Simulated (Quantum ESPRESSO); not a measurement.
**σyy against uniaxial strain in rock-salt MgS (space group 225): C12 (Quantum ESPRESSO, PBE)**

```
CELL_PARAMETERS angstrom
      0.00000     2.61423     2.61423
      2.57502     0.00000     2.61423
      2.57502     2.61423     0.00000
ATOMIC_POSITIONS crystal
  Mg 0.00000 0.00000 0.00000
  S  0.50000 0.50000 0.50000
```

Method of the run: PBE, GBRV 1.5 ultrasoft (PBE) pseudopotentials (plane waves; Quantum ESPRESSO 7.5). Settings: ecutwfc = 52 Ry; ecutrho = 260 Ry; occupations = smearing; smearing = fermi-dirac; degauss = 0.000734986 Ry; potentials = {Mg: mg_pbe_v1.4.uspp.F.UPF, S: s_pbe_v1.4.uspp.F.UPF}; K_POINTS = automatic 12 12 12 0 0 0; conv_thr = 1e-10 Ry; mixing_beta = 0.4. The cell above is the first row's. The rows stretch one cube axis (x) by the strain ε and hold the other two. Stress is positive in tension. In all rows fractional positions and the k mesh are held.

| ε (%) | σyy (GPa) |
|---|---|
| -1.5 | -0.617 |
| -1.0 | -0.398 |
| -0.5 | -0.183 |
| 0.0 | 0.026 |
| 0.5 | 0.231 |
| 1.0 | 0.432 |
| 1.5 | 0.628 |
| 2.0 | ? |

Question: Using a parabola, estimate the missing σyy at ε = 2.0 from the other rows, showing the fit.

Answer: Least squares gives σyy = 0.0262 + 0.41493·ε - 0.00919·ε². Residuals (row less fit): -0.0001, -0.0001, 0.0006, -0.0002, -0.0004, 0.0001, 0.0001; standard error 0.0004 (degrees of freedom: 4). The slope at ε = 0, 0.41493 GPa per cent, gives C12 ≈ 100 × 0.41493 = 41 GPa, for the static lattice. At the withheld row, σyy = 0.0262 + 0.41493 × 2.0 - 0.00919 × 2.0² = 0.8193 GPa. The calculation gives 0.820 GPa, 0.0007 GPa above the prediction (under 0.05 % of the range of σyy in the table). The row lies outside the fitted rows, so this is an extrapolation. From the scatter of the fitted rows alone, a prediction at this place has a standard error of 0.0007 GPa, so the miss is 1.0 times that.

Carrying the step between the two nearest rows on in a straight line would have given 0.824, off by 0.004; series whose last step already gives the withheld value aren't shown. The reference cell has the volume at which an earlier scan in this program and functional put its minimum by a fit. The runs keep the symmetry of the cell, so they don't test it for distortions. The unstrained cell stands at a pressure of -0.03 GPa, and the constants belong to that pressure. By symmetry this strain leaves no force on the atoms; the largest in the rows is 0.000 eV/Å. Cutoffs and mesh are single choices, not tested for convergence of this quantity. Series with a scatter that would blur these digits, or in which a gap closes, are not shown. Strain series were run only where this level's volume lies within 10 % of a first guess from the measured size.
